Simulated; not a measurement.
Subject: the energy of cell A over Co (hcp) and Si (diamond). Reaction: Co (hcp) + 18 Si (diamond) → cell A. Negative: the products are lower in energy. The value is per atom of the right-hand side.

Cell A: a periodic stack of composition CoSi18, 2.51 g/cm³, strained in plane, with a, b and their angle held at those of Si (diamond, Fd-3m); spin state with PBE: no moments, k-point mesh 9×9×1.
```yaml
crystal:
  lattice:
    - [3.86767, 0.00000, 0.00000]
    - [-1.93383, 3.34950, -0.00012]
    - [0.00000, 2.23196, 28.77203]
  atoms:
    - { symbol: Si, position: [0.00163, 0.00326, 0.99495] }
    - { symbol: Si, position: [0.32595, 0.65189, 0.02202] }
    - { symbol: Si, position: [0.29851, 0.59703, 0.10434] }
    - { symbol: Si, position: [0.62272, 0.24545, 0.13172] }
    - { symbol: Si, position: [0.59529, 0.19058, 0.21404] }
    - { symbol: Si, position: [0.91950, 0.83900, 0.24145] }
    - { symbol: Si, position: [0.89207, 0.78415, 0.32377] }
    - { symbol: Si, position: [0.21627, 0.43254, 0.35120] }
    - { symbol: Si, position: [0.18883, 0.37765, 0.43351] }
    - { symbol: Si, position: [0.51302, 0.02605, 0.46094] }
    - { symbol: Si, position: [0.48559, 0.97119, 0.54326] }
    - { symbol: Si, position: [0.80981, 0.61962, 0.57067] }
    - { symbol: Si, position: [0.78237, 0.56475, 0.65299] }
    - { symbol: Si, position: [0.10658, 0.21316, 0.68037] }
    - { symbol: Si, position: [0.07915, 0.15830, 0.76269] }
    - { symbol: Si, position: [0.40346, 0.80693, 0.78976] }
    - { symbol: Si, position: [0.37581, 0.75161, 0.87259] }
    - { symbol: Co, position: [0.70255, 0.40510, 0.89236] }
    - { symbol: Si, position: [0.02929, 0.05858, 0.91213] }
```

Reference: Co (hcp, P6₃/mmc), 2 atoms in the cell; spin state with PBE: parallel moments, net moment 3.2 μB a cell, k-point mesh 30×30×16 on the run's own vectors. Conventional cell: a = 2.4934 Å, b = 2.4934 Å, c = 4.0370 Å, α = 90.00°, β = 90.00°, γ = 120.00°.

Reference: Si (diamond, Fd-3m), 2 atoms in the cell, the relaxed perfect crystal repeated, atoms not moved again, k-point mesh 9×9×9 on the run's own vectors.

Plane-wave PAW calculations with the program, its PAW set soft_1, cutoff 420 eV. The structures are at rest with PBE, within the held lattices. Neutral cells; Fermi-Dirac smearing of at most 0.10 eV in the solids, energies taken to zero width. A dispersion term (D3(BJ), or D4 for r2SCAN) was computed beside these levels and is taken off wherever the name lacks it. Space groups of crystals are read within 0.01 Å. No zero-point or thermal terms. No structure search was made; lower ones may exist. Spin states are those reached from the starting moments, not proven ground states. No correction for cell size.

Q: Predict the value from PBE.

A: 3 meV/atom, for Co (hcp) + 18 Si (diamond) → cell A.
